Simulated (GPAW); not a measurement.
**Convergence study of the plane-wave cutoff for ZrB₂ (P6mm, 3 atoms in the cell)**

```
ZrB2
1.0
    1.59292    -2.75903     0.00000
    1.59292     2.75903     0.00000
    0.00000     0.00000     3.54765
Zr B
1 2
Cartesian
  0.00000   0.00000   0.05000
  1.59292   0.91968   1.77382
  1.59292  -0.91968   1.77382
```

Level of theory: PBE, GPAW PAW datasets PBE (gpaw-data 1.0.1) (plane waves; GPAW).

Base settings: mode = pw; ecut = 900 eV; xc = PBE; kpts = 4 4 3; mesh shift (steps) = 0 0 0; occupations.name = fermi-dirac; occupations.width = 0.1 eV; nbands = -11; convergence.density = 1e-05 e/electron; convergence.energy = 1e-05 eV/electron.

The second cell is the first with its lattice scaled by 0.98.

The mesh stays at the base's, so the ladder's end is converged at best in this setting alone.

Only quantities that move along the ladder and can be compared are tabulated.

The count of work is k-points × plane waves × bands × iterations; it is no time. 

The starting cell has typed, rounded lattice constants, without a prior relaxation at this level. Its lattice was rescaled by up to half a per cent. One atom was moved a little off its site on purpose. Without a gap this mesh is coarse (it stands for a supercell whose shortest vector is 11 Å).

Steps (ecut): 315 eV; 360 eV; 405 eV; 450 eV; 495 eV; 540 eV; 630 eV; 720 eV; 810 eV; 900 eV; 990 eV; 1080 eV; 1215 eV; 1350 eV; 1575 eV; 1800 eV; 2160 eV.

Question: What is the coarsest ecut that holds the free energy within 0.5 meV/atom of the last step, with all finer ones?

Answer: 1215 eV; the step before is off by 0.57 meV/atom.

Question: What is the coarsest ecut that holds the pressure within 1 GPa of the last step, with all finer ones?

Answer: 495 eV, at 0.12 of the last step's count of work; the step before is off by 1.1 GPa.

Question: What is the coarsest ecut that holds the energy of the compressed cell less the first within 1 meV/atom of the last step, with all finer ones?

Answer: 360 eV, at 0.066 of the last step's count of work; the step before is off by 3.8 meV/atom.

| ecut | free energy less the last step's (meV/atom) | energy of the compressed cell less the first (meV/atom) | pressure (GPa) | largest difference of a force vector from the last step's (eV/Å) | count of work / last |
|---|---|---|---|---|---|
| 315 eV | 139.62 | 21.64 | -8.30 | 0.024 | 0.056 |
| 360 eV | 76.51 | 18.22 | -6.25 | 0.001 | 0.066 |
| 405 eV | 42.22 | 18.60 | -4.85 | 0.002 | 0.078 |
| 450 eV | 24.95 | 18.40 | -3.88 | 0.001 | 0.10 |
| 495 eV | 16.79 | 17.98 | -3.33 | 0.000 | 0.12 |
| 540 eV | 12.76 | 18.10 | -3.06 | 0.000 | 0.13 |
| 630 eV | 8.83 | 18.06 | -2.90 | 0.001 | 0.19 |
| 720 eV | 6.11 | 18.02 | -2.92 | 0.000 | 0.23 |
| 810 eV | 3.79 | 17.99 | -2.90 | 0.000 | 0.27 |
| 900 eV | 2.18 | 17.90 | -2.87 | 0.000 | 0.32 |
| 990 eV | 1.17 | 17.89 | -2.83 | 0.000 | 0.36 |
| 1080 eV | 0.57 | 17.90 | -2.80 | 0.000 | 0.42 |
| 1215 eV | 0.17 | 17.88 | -2.77 | 0.000 | 0.54 |
| 1350 eV | 0.06 | 17.88 | -2.75 | 0.000 | 0.63 |
| 1575 eV | 0.01 | 17.88 | -2.75 | 0.000 | 0.70 |
| 1800 eV | 0.00 | 17.88 | -2.75 | 0.000 | 0.80 |
| 2160 eV | 0.00 | 17.88 | -2.75 | 0.000 | 1.0 |

The energy difference between the two cells stays within 1 meV/atom of the last step's from 360 eV on, the total only from 1080 eV on: much of the error is common to both cells and cancels.

At the lowest cutoff the pressure lies 5.5 GPa under the last step's, the usual sign of Pulay stress in an incomplete plane-wave basis.
